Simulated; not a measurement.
A set of related cells and their density of states at the Fermi level.

Cell A: TaRu (CsCl type, Pm-3m), 2 atoms in the cell; this is a cell whose start was taken from, or built on, an entry of a structure database, and that this text hasn't matched to a measured one; spin state with PBE: run without spin, k-point mesh 16×16×16 on the run's own vectors.
```
CELL_PARAMETERS angstrom
      3.17484     0.00000     0.00000
      0.00000     3.17484     0.00000
      0.00000     0.00000     3.17484
ATOMIC_POSITIONS crystal
  Ta 0.50000 0.50000 0.50000
  Ru 0.00000 0.00000 0.00000
```

Cell B: TaRu (P4/mmm), 2 atoms in the cell; this is a cell whose start was taken from, or built on, an entry of a structure database, and that this text hasn't matched to a measured one; spin state with PBE: run without spin, k-point mesh 16×16×14 on the run's own vectors.
```yaml
crystal:
  lattice:
    - [3.05739, 0.00000, 0.00000]
    - [0.00000, 3.05739, 0.00000]
    - [0.00000, 0.00000, 3.42299]
  atoms:
    - { symbol: Ta, position: [0.50000, 0.50000, 0.50000] }
    - { symbol: Ru, position: [0.00000, 0.00000, 0.00000] }
```

Plane-wave PAW calculations with the program, its default PAW set, cutoff 500 eV. The structures are at rest with PBE; other levels are single points on them. Neutral cells; Fermi-Dirac smearing of at most 0.10 eV in the solids, energies taken to zero width. The lattices are those relaxed with PBE, so at other levels the solids can be strained. The runs are scalar-relativistic, without spin-orbit coupling. A dispersion term ran beside these levels; it doesn't touch the electrons. Both spins, broadened by a Gaussian of 0.2 eV on the run's mesh.

Task: Give the density of states at the Fermi level (states/eV per atom) at the level r2SCAN, cell by cell.

Result: 
| cell | r2SCAN |
|---|---|
| A | 1.4 |
| B | 0.91 |

With r2SCAN the value of A exceeds that of B by 0.49 states/eV per atom.
